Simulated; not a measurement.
Defect migration in spinel MgAl2O4 with all lengths changed by -1 %: interstitial H, charge state +1. Level of theory: PBE, PAW (plane waves to 420 eV).

Cell of 56 host sites held at the strained lattice (strain from the relaxed PBE one, atoms relaxed); a 2×2×2 k-point mesh shifted by half a step; Fermi-Dirac width 0.01 eV, spin-restricted; finite-size errors left in. Energies are static. The charge state is imposed; whether it is stable for some Fermi level was not computed. Sites that were not tried may lie lower.

The step: H moves alone to another site (a rearrangement that moves the defect's centre by under 1 Å). Atoms about the jump, Cartesian Å from the middle of the jump, before and after:

| atom | x0 | y0 | z0 | x1 | y1 | z1 |
|---|---|---|---|---|---|---|
| H1 | 0.23 | -0.03 | 0.23 | -0.23 | 0.03 | -0.23 |
| O2 | 1.11 | -0.09 | 0.70 | 1.31 | -0.09 | 0.63 |
| O3 | -0.63 | 0.09 | -1.31 | -0.70 | 0.09 | -1.11 |
| Al4 | 1.32 | -0.01 | -1.41 | 1.41 | 0.00 | -1.32 |
| Mg5 | -1.82 | -1.05 | -0.25 | -1.96 | -1.14 | -0.15 |
| Mg6 | 0.15 | 1.14 | 1.96 | 0.25 | 1.05 | 1.82 |
| O7 | -0.68 | -2.14 | 0.88 | -0.67 | -2.13 | 0.87 |
| Al8 | 1.23 | -2.09 | 0.78 | 1.25 | -2.03 | 0.77 |
| O9 | -0.88 | 2.12 | 0.67 | -0.88 | 2.14 | 0.68 |
| Al10 | -0.77 | 2.03 | -1.25 | -0.78 | 2.09 | -1.23 |
| O11 | 1.35 | -1.88 | -1.13 | 1.37 | -1.89 | -1.15 |
| O12 | 1.15 | 1.89 | -1.37 | 1.13 | 1.88 | -1.35 |
| O13 | -0.91 | -0.12 | 2.92 | -0.88 | -0.11 | 2.86 |
| O14 | -2.87 | 0.10 | 0.88 | -2.92 | 0.12 | 0.91 |
| O15 | 3.15 | -0.09 | -1.11 | 3.23 | -0.11 | -1.14 |
| O16 | 1.14 | 0.11 | -3.23 | 1.11 | 0.09 | -3.15 |
| Al17 | 3.38 | 0.01 | 0.77 | 3.27 | 0.01 | 0.79 |
| Al18 | -0.79 | -0.01 | -3.27 | -0.77 | -0.01 | -3.38 |
| O19 | 1.12 | -2.13 | 2.68 | 1.13 | -2.12 | 2.68 |
| O20 | -2.68 | 2.12 | -1.13 | -2.68 | 2.13 | -1.12 |
| O21 | 3.11 | -1.85 | 0.69 | 3.16 | -1.90 | 0.67 |
| O22 | -0.67 | 1.90 | -3.16 | -0.69 | 1.85 | -3.11 |
| Al23 | -0.79 | -2.04 | 2.80 | -0.78 | -2.03 | 2.79 |
| Al24 | -2.79 | 2.03 | 0.78 | -2.80 | 2.03 | 0.79 |
| Mg25 | 0.23 | -3.03 | -2.25 | 0.24 | -3.01 | -2.25 |
| Mg26 | 2.25 | 3.01 | -0.24 | 2.25 | 3.03 | -0.23 |
| O27 | -0.90 | -1.92 | -3.36 | -0.88 | -1.89 | -3.37 |
| O28 | 3.37 | 1.89 | 0.88 | 3.36 | 1.92 | 0.90 |
| O29 | -2.94 | -2.14 | -1.34 | -2.92 | -2.16 | -1.38 |
| O30 | 1.38 | 2.16 | 2.92 | 1.34 | 2.13 | 2.94 |
| Al31 | 3.26 | -2.04 | -1.24 | 3.27 | -2.05 | -1.25 |
| Al32 | 1.25 | 2.05 | -3.27 | 1.24 | 2.04 | -3.26 |

Predict the transition state.


```csv
atom,x,y,z
H1,0.10,0.00,-0.10
O2,1.13,-0.10,0.59
O3,-0.59,0.09,-1.13
Al4,1.39,0.00,-1.39
Mg5,-1.87,-1.07,-0.20
Mg6,0.20,1.07,1.87
O7,-0.69,-2.15,0.88
Al8,1.22,-2.05,0.76
O9,-0.88,2.15,0.69
Al10,-0.76,2.05,-1.22
O11,1.37,-1.90,-1.16
O12,1.16,1.90,-1.37
O13,-0.90,-0.11,2.90
O14,-2.90,0.11,0.90
O15,3.20,-0.10,-1.12
O16,1.12,0.10,-3.20
Al17,3.32,0.01,0.78
Al18,-0.78,-0.01,-3.32
O19,1.12,-2.12,2.67
O20,-2.67,2.12,-1.12
O21,3.12,-1.86,0.69
O22,-0.69,1.86,-3.12
Al23,-0.79,-2.03,2.80
Al24,-2.80,2.03,0.79
Mg25,0.23,-3.03,-2.25
Mg26,2.25,3.03,-0.23
O27,-0.89,-1.90,-3.35
O28,3.35,1.90,0.89
O29,-2.93,-2.15,-1.35
O30,1.35,2.15,2.93
Al31,3.27,-2.05,-1.24
Al32,1.24,2.05,-3.27
```
It lies 0.24 eV above the start and 0.24 eV above the end. The saddle point's order was not checked, and it lies on a symmetry element of the cell, where a band can be held.
